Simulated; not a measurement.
NH2 on the 1x1 (0001) surface of hcp Ti, one in a 2x2 cell, energies for each (29.9 Å²). Energies are against NH3(g) − ½ H2(g), without zero-point or thermal terms; each row is named by its start.

The numbers are results of PBE (plane waves to 420 eV, PAW), not measurements.

Set-up: 19 atoms, 6.8 Å thick at the start under the adsorbate (thin: gaps and levels are the slab's own); mesh 6x6x1; 0.1 eV smearing; dipole correction on; 8 atoms held, the rest relaxed; each run with such symmetry as its start has; spin only in the run from top Ti, whose moment lies at least partly on the slab's Ti atoms, and none in the other three (– under moment), so the rows can't tell whether the moment depends on the site; no spin-orbit, no U, no dispersion correction.

A negative adsorption energy means that the adsorbate is more stable on the surface than in its reference. Starts that drift may end in the same place. Heights count from the host atoms within 0.3 Å of the top one.

```tsv
starting site	E_ads (eV)	height (Å)	nearest host atom (Å)	bonded to	Δ work function (eV)	lateral drift (Å)	moment (μB)
top Ti	-1.37	1.46	Ti 2.17	3 Ti	-1.21	1.6	1.2
hollow Ti-Ti-Ti	-1.50	1.42	Ti 2.17	3 Ti	-1.10	0.1	–
hollow Ti-Ti-Ti over Ti at depth 2.2 Å	-1.36	1.46	Ti 2.18	3 Ti	-1.21	0.1	–
bridge Ti-Ti (span 2.9 Å)	-1.51	1.41	Ti 2.17	3 Ti	-1.11	0.8	–
```
